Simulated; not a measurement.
A self-consistent single point of MnZn3 (Pm-3m, 4 atoms in the cell) with the unnamed code

Level of theory: PBEsol, default PAW files made with PBE (plane waves; the unnamed code).

Input as run:

Unnamed-code input:
```yaml
# MnZn3
crystal:
  lattice:
    - [3.726227, 0.000000, 0.000000]
    - [0.000000, 3.726227, 0.000000]
    - [0.000000, 0.000000, 3.726227]
  atoms:
    - { symbol: Mn, position: [0.000000, 0.000000, 0.000000], spin: 4.0 }
    - { symbol: Zn, position: [0.000000, 0.500000, 0.500000] }
    - { symbol: Zn, position: [0.500000, 0.000000, 0.500000] }
    - { symbol: Zn, position: [0.500000, 0.500000, 0.000000] }
kpoints:
  mp_grid: { grid: [6, 6, 6] }
hamiltonian:
  xc: pbesol
  pseudopotentials: { kind: paw }
magnetization:
  spin_polarized: true
scf:
  occupations: { method: fermi_dirac, width: 0.1 eV }
output:
  forces: true
  eigenvalues: true
  stress: true
```

Output (repeated stretches shortened):

```
WARN basis.ecutwfc = 420 eV, the default
WARN dft: RAYON_NUM_THREADS=1 ignored (pool sized by the plan → 1); use --threads N
Pseudopotentials: kind: paw
Pseudopotential: Mn, paw, valence charge 15
Pseudopotential: Zn, paw, valence charge 12
Crystal: 4 atoms, lattice volume = 51.738 Å³
Basis set: ecut = 420 eV, 1021 PW (Γ), exchange–correlation on 50×50×50 points (8 copies of the dense FFT grid, shifted against one another)
Bands: 33, of which v1, the nominal top of the filled ones, is band 26 counted from 1 (25 counted from 0)
Symmetry: 48 space group operations
Space group: Pm-3m (ITA 221), of the structure as read, at distance tolerance 3.7e-5 Å
Magnetic group: BNS 221.92 (UNI 1594), of the structure as read, at distance tolerance 3.7e-5 Å
k-points: 20 of 216
PAW frozen core: Mn, regenerated for the run's functional, and the local potential with it
PAW frozen core: Zn, regenerated for the run's functional, and the local potential with it
Initial density: superposition of atomic densities (chi_scale 0.1, normalization cell)
Starting moments: Σ|m| = 4 μB on 1 of 4 sites
Initial wavefunctions: pseudopotential atomic-orbital guess
Eigensolver: davidson
Functional: x = pbesol(κ = 0.804, μ = 0.12345679012345678), c = pbesol(β = 0.046)
SCF iter   1: F=—  HF=-13711.777065 eV  |F-HF|=—  |Δ(HF+E_count)|=         —  Δρ=6.49e-2 (↑6.13e-2 ↓6.49e-2)  dr2=3.59e0  dr2_m=9.96e-1  M=2.639 μB ∫|m|=3.169 μB  β_m=0.30  ethr=3.10e-3  ⟨swp⟩=7.2  Hψ=5446  notcnv=0
Mixer restart at iter 1: flushing history
all-band conjugate gradients solve this SCF's bands
preconditioner: auto → Kerker (q_TF=auto, 2.722 Å⁻¹)
spin=Collinear: Kerker preconditioning applied to the charge; magnetization (m = ρ↑ − ρ↓) channel mixes plain (no charge-response kernel on spin).
SCF iter   2: F=—  HF=-13711.411890 eV  |F-HF|=—  |Δ(HF+E_count)|=   3.65e-1  Δρ=4.14e-2 (↑3.21e-2 ↓4.14e-2)  dr2=1.25e0  dr2_m=4.70e-1  M=2.632 μB ∫|m|=3.188 μB  β_m=0.44  ethr=3.10e-3  ⟨swp⟩=2.2  Hψ=2731  notcnv=0  defer=37
SCF iter   3: F=—  HF=-13711.620437 eV  |F-HF|=—  |Δ(HF+E_count)|=   2.09e-1  Δρ=2.76e-2 (↑1.73e-2 ↓2.76e-2)  dr2=7.43e-1  dr2_m=1.66e-1  M=2.480 μB ∫|m|=3.073 μB  β_m=0.59  ethr=2.45e-3  ⟨swp⟩=2.2  Hψ=1896  notcnv=0  defer=38
SCF iter   4: F=—  HF=-13711.517932 eV  |F-HF|=—  |Δ(HF+E_count)|=   1.03e-1  Δρ=1.56e-2 (↑1.56e-2 ↓8.71e-3)  dr2=8.67e-2  dr2_m=3.87e-2  M=2.149 μB ∫|m|=2.797 μB  β_m=0.70  ethr=1.46e-3  ⟨swp⟩=3.5  Hψ=2775  notcnv=0  defer=37
SCF iter   5: F=—  HF=-13711.521255 eV  |F-HF|=—  |Δ(HF+E_count)|=   3.32e-3  Δρ=4.76e-3 (↑4.42e-3 ↓4.76e-3)  dr2=1.85e-2  dr2_m=4.07e-3  M=2.190 μB ∫|m|=2.833 μB  β_m=0.73  ethr=1.70e-4  ⟨swp⟩=2.7  Hψ=2995  notcnv=0  defer=36
SCF iter   6: F=—  HF=-13711.547781 eV  |F-HF|=—  |Δ(HF+E_count)|=   2.65e-2  Δρ=4.29e-3 (↑1.88e-3 ↓4.29e-3)  dr2=1.45e-2  dr2_m=1.08e-3  M=2.235 μB ∫|m|=2.867 μB  β_m=0.86  ethr=3.62e-5  ⟨swp⟩=1.1  Hψ=1349  notcnv=0  defer=36
SCF iter   7: F=—  HF=-13711.555464 eV  |F-HF|=—  |Δ(HF+E_count)|=   7.68e-3  Δρ=2.39e-3 (↑2.39e-3 ↓6.73e-4)  dr2=2.62e-3  dr2_m=9.65e-4  M=2.305 μB ∫|m|=2.936 μB  β_m=0.93  ethr=2.85e-5  ⟨swp⟩=2.1  Hψ=2581  notcnv=0  defer=37
SCF iter   8: F=—  HF=-13711.554862 eV  |F-HF|=—  |Δ(HF+E_count)|=   6.02e-4  Δρ=1.25e-3 (↑1.25e-3 ↓4.83e-4)  dr2=3.78e-4  dr2_m=3.40e-4  M=2.311 μB ∫|m|=2.944 μB  β_m=0.97  ethr=5.13e-6  ⟨swp⟩=1.1  Hψ=1621  notcnv=0  defer=37
SCF iter   9: F=—  HF=-13711.554716 eV  |F-HF|=—  |Δ(HF+E_count)|=   1.46e-4  Δρ=2.79e-4 (↑2.79e-4 ↓1.60e-4)  dr2=8.87e-6  dr2_m=2.24e-5  M=2.314 μB ∫|m|=2.948 μB  β_m=0.98  ethr=7.42e-7  ⟨swp⟩=1.7  Hψ=1413  notcnv=0  defer=37
SCF iter  10: F=—  HF=-13711.554711 eV  |F-HF|=—  |Δ(HF+E_count)|=   5.26e-6  Δρ=2.80e-5 (↑1.89e-5 ↓2.80e-5)  dr2=1.34e-7  dr2_m=2.39e-7  M=2.316 μB ∫|m|=2.949 μB  β_m=0.99  ethr=1.74e-8  ⟨swp⟩=2.0  Hψ=1915  notcnv=0  defer=37
SCF iter  11: F=—  HF=-13711.554711 eV  |F-HF|=—  |Δ(HF+E_count)|=   4.04e-8  Δρ=4.90e-6 (↑4.90e-6 ↓4.83e-6)  dr2=2.62e-8  dr2_m=1.55e-11  M=2.316 μB ∫|m|=2.949 μB  β_m=0.98  ethr=2.64e-10  ⟨swp⟩=2.1  Hψ=1984  notcnv=0  defer=37
SCF iter  12: F=-13711.554711 eV  HF=-13711.554711 eV  |F-HF|=7.55e-8  |Δ(HF+E_count)|=   8.45e-9  Δρ=6.30e-6 (↑4.78e-6 ↓6.30e-6)  dr2=7.23e-8  dr2_m=3.74e-10  M=2.316 μB ∫|m|=2.949 μB  ethr=5.15e-11  ⟨swp⟩=7.5  Hψ=6517  notcnv=0
SCF 1 converged in 12 iterations: F = -13711.554711 eV  dr2 = 7.23e-8
SCF converged after 12 iterations
Magnetization: 2.3160 μB (26.6580 up, 24.3420 down)
Absolute magnetization: 2.9476 μB (∫|ρ↑−ρ↓|, with the PAW one-centre terms)
Spin contamination: 0.1850 ħ² per cell (⟨S²⟩ above its minimum at these occupations)
Per-site moments (μB) at R_I (Å): [(2.525576030667624, 1.0868716567254173), (-0.05883852737603708, 1.0868716567254173), (-0.058838527376036974, 1.0868716567254173), (-0.05883852737603697, 1.0868716567254173)]
Free energy (F): -13711.554711 eV
Harris-Foulkes:  -13711.554711 eV  (|F-HF|=7.55e-8)
Internal energy: -13711.481222 eV  (E = F + TS)
E sigma→0 (E₀):  -13711.517967 eV
Entropy (-TS):   -0.073488 eV (-18.372 meV/atom)
Fermi energy:    13.818214 eV
--- Per-component energies (eV) ---
  E_band       = 4.719208
  E_kinetic    = 704.478941
  E_local      = -6096.587044  (includes V_loc(G=0)·N_el)
  E_nonlocal   = 2076.602937
  E_hartree    = 2547.791111
  E_xc         = -525.438781
  E_vxc        = -309.700017  (∫ρ·V_xc dr)
  E_paw        = -6630.995162  (= ΣΔE_a)
  E_vpaw       = -1465.650076  (= ΣTr[D̂ρ^β])
  E_aug_tail   = -0.001247  (compensation charges beyond the density's cutoff)
  E_ewald      = -5789.893692
  E_core_change = 2.561715  (= ΣΔE_core)
  E_smearing   = -0.073488  (= −TS)
  E_closure    = -0.000000  (closes the sum)
  Σ components = -13711.554711   (vs F -13711.554711, Δ=0.00e0)
--- Forces (eV/Å), atoms counted from 1 ---
  atom   1  Mn    -0.00000000    -0.00000000     0.00000000
   [... zero for the other atoms too ...]
  max |Σ_I F_I| component: 9.09e-29 eV/Å
--- Stress (GPa, compression-positive) ---
        0.158172      -0.000000       0.000000
        0.000000       0.158172       0.000000
        0.000000       0.000000       0.158172
  P = ⅓ Tr σ = 0.1582 GPa (1.582 kbar)
  The stress holds the Pulay correction. Without it, at fixed plane waves, as pw.x and ABINIT print it: P = 0.0680 GPa
--- Band table (eV; the first three rows and the last of 40) ---
  k-point 0 ↑: bands = ["-65.9800", "-34.8699", "-34.8699", "-34.8699", "3.2713", "5.4407", "5.7492", "5.7492", "5.7492", "5.8212", "5.8212", "6.6720", "6.6720", "6.6720", "6.9936", "6.9936", "7.2872", "7.3487", "7.3487", "7.3487", "11.6039", [...]
  k-point 1 ↑: bands = ["-65.9800", "-34.8710", "-34.8698", "-34.8698", "3.5822", "5.5237", "5.7890", "5.8181", "5.8181", "5.8614", "5.9255", "6.6351", "6.6798", "6.6798", "6.9355", "6.9972", "7.2041", "7.2041", "7.2347", "7.3488", "10.8346", [...]
  k-point 2 ↑: bands = ["-65.9799", "-34.8734", "-34.8697", "-34.8697", "4.4493", "5.7258", "5.8820", "5.9430", "6.0170", "6.0170", "6.1781", "6.5478", "6.6498", "6.6498", "6.8108", "6.9104", "6.9104", "6.9884", "7.1047", "7.3490", "8.7186", [...]
  k-point 19 ↓: bands = ["-63.2697", "-32.2158", "-32.2158", "-32.2158", "5.5768", "5.5768", "5.5768", "5.6774", "6.3527", "6.3527", "6.3527", "6.6696", "6.6696", "6.6696", "6.8527", "6.8527", "7.2567", "7.2567", "7.2567", "10.5984", "11.5093", [...]
```

The run converged in 12 iterations.

The starting cell comes from a database of computed structures (which also holds hypothetical and non-ambient phases and stackings), without a prior relaxation at this level. Its lattice was rescaled by a random factor within 2.5 % of one. With one magnetic atom in the cell only a parallel order is possible. The unnamed code's pressure includes its estimate of the finite-basis (Pulay) stress.
